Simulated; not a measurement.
Band offset of Si/GaP (110) on Si by the potential line-up, from a (110) superlattice of 7 layers of Si and 7 of GaP (both in the zinc blende type), in-plane lattice that of Si strained by -1 %; the cell holds Si14Ga7P7. Offsets are the edge of GaP less that of Si.

Values marked by level come from PBE (plane waves to 420 eV, PAW); HSE06 (plane waves to 420 eV, PAW); HSE06 with spin-orbit coupling (plane waves to 420 eV, PAW). Geometries and values that name no level are of the first. Values not marked SOC have no spin–orbit coupling; PBE gaps are too small against experiment. Its k-point mesh 6×5×1, Fermi–Dirac width 0.01 eV. HSE06 ran on meshes of its own (5×3×1, 5×4×5, 5×3×4); its edges and gaps are taken over the mesh and over extra points off it, mostly where PBE has its edges.

```csv
quantity (eV),Si,GaP
valence edge over the bulk's mean potential (HSE06),4.506,3.215
conduction edge over the same (HSE06),5.537,5.263
```

In the superlattice the mean electrostatic potential energy in GaP lies +0.907 eV against that in Si (PBE).

Work out the offsets and the type of alignment.

Valence: 3.215 − (4.506) + (+0.907) = -0.38 eV. Conduction: 5.263 − (5.537) + (+0.907) = +0.63 eV. The junction is type I (straddling).
